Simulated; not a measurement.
## PBE against r2SCAN: SnTe, uniaxial strain ε_zz = +2.79 %

Take SnTe in the rock salt structure (space group Fm-3m, No. 225; a = 6.409 Å) as the base. Axes: x, y, z lie along the cube axes.

(Cell as relaxed with PBE.)

Levels (PAW, earlier PAW set): PBE (420 eV, without spin-orbit coupling); r2SCAN (500 eV, scalar-relativistic without spin-orbit coupling).

Each level relaxes its own structure.

```
base                      PBE    r2SCAN
-------------------  --------  --------
volume per atom      32.91 Å³  32.33 Å³
lattice parameter a   6.409 Å   6.371 Å
band gap              0.05 eV   0.13 eV
```

The change: the cell is stretched by 2.79 % along z with no lateral relaxation, at fixed cell. Symmetry holds the atoms at their ideal sites, so the off-centre shift of Sn against Te that SnTe shows at low temperature could not appear.

| quantity | PBE | r2SCAN |
|---|---|---|
| stress (xx, yy, zz, yz, xz, xy; compression positive) | (-0.10, -0.10, -2.67, 0.00, 0.00, 0.00) GPa | (-0.10, -0.10, -2.95, 0.00, 0.00, 0.00) GPa |
| energy relative to the base (free energy F) | +8.1 meV/atom | +8.8 meV/atom |
| shortest interatomic distance | 3.205 Å | 3.186 Å |

PBE's energy relative to the base lies 0.7 meV/atom below r2SCAN's; PBE's shortest interatomic distance lies 0.019 Å above r2SCAN's (0.6 %). Neither level is exact; r2SCAN is the comparison here, not a measurement.

Spin-orbit coupling, missing from the scalar runs, can matter with Te. Whether these cells are dynamically stable was not tested. SnTe is a real narrow-gap semiconductor, but the size of its gap depends on the functional and on spin-orbit coupling.
